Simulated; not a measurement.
AlB2-type AlB2 was calculated with HSE06 (plane waves, PAW).

From the output:

```
WARN output.stress: scf.exx.energy_threshold = 1e-6 eV is looser than the 3e-8 eV advised for a stress under a hybrid functional (1e-8 eV for each atom of the …
Crystal: 3 atoms, lattice volume = 25.394 Å³
Basis set: ecut = 460 eV, 563 PW (Γ), exchange–correlation on 48×48×48 points (8 copies of the dense FFT grid, shifted against one another)
Bands: 9, of which v1, the nominal top of the filled ones, is band 5 counted from 1 (4 counted from 0)
Symmetry: 24 space group operations
Space group: P6/mmm (ITA 191), of the structure as read, at distance tolerance 2.9e-5 Å
k-points: 95 of 1152
SCF iter   1: F=—  HF=-849.457256 eV  |F-HF|=—  |Δ(HF+E_count)|=         —  Δρ=2.85e-3  dr2=2.16e-3
SCF iter   2: F=—  HF=-849.456963 eV  |F-HF|=—  |Δ(HF+E_count)|=   2.92e-4  Δρ=1.01e-3  dr2=1.50e-4
  ...
SCF 1 converged in 6 iterations: F = -849.457028 eV  dr2 = 9.01e-11
Crystal: 3 atoms, lattice volume = 25.394 Å³
Initial density: handed on by an earlier stage of this run
Crystal: 3 atoms, lattice volume = 25.394 Å³
SCF iter   4: F=—  HF=-850.067255 eV  |F-HF|=—  |Δ(HF+E_count)|=   3.31e-9  Δρ=6.82e-7  dr2=4.11e-10
SCF iter   5: F=-850.067255 eV  HF=-850.067255 eV  |F-HF|=6.16e-11  |Δ(HF+E_count)|=   1.99e-9  Δρ=4.99e-7  dr2=8.98e-11
SCF 3 converged in 5 iterations: F = -850.067255 eV  dr2 = 8.98e-11
Free energy (F): -850.067255 eV
Internal energy: -850.065102 eV  (E = F + TS)
E sigma→0 (E₀):  -850.066178 eV
Fermi energy:    11.871648 eV
--- Forces (eV/Å), atoms counted from 1 ---
  atom   1  Al    -0.00000000     0.00000000     0.00000000
  atom   2  B     -0.00000000    -0.00000000     0.00000000
  atom   3  B      0.00000000     0.00000000     0.00000000
--- Stress (GPa, compression-positive) ---
       -0.015340      -0.000000       0.000000
        0.000000      -0.015340       0.000000
        0.000000       0.000000       0.004401
  P = ⅓ Tr σ = -0.0088 GPa (-0.088 kbar)
```

Q: Write an input file that could have produced this run (the log leaves some choices open).

A: One answer among several that fit: 
Input:
```yaml
crystal:
  lattice:
    - [1.4962157189, -2.5915216442, 0.0]
    - [1.4962157189, 2.5915216442, 0.0]
    - [0.0, 0.0, 3.2744904452]
  atoms:
    - { symbol: Al, position: [0.0, 0.0, 0.0] }
    - { symbol: B, position: [0.3333333333, 0.6666666667, 0.5] }
    - { symbol: B, position: [0.6666666667, 0.3333333333, 0.5] }
basis:
  ecutwfc: 460
  ecutrho_ratio: 4
  xc_grid: 2
kpoints:
  mp_grid: { grid: [12, 12, 8] }
hamiltonian:
  xc: hse06
  dispersion: none
  pseudopotentials: { kind: paw }
scf:
  occupations: { method: fermi_dirac, width: 0.05 }
  convergence: { dr2_threshold: 0.0000000003 }
output:
  forces: true
  stress: true
  eigenvalues: true
```

The PAW data were made under PBE.

The program is an electronic-structure code.
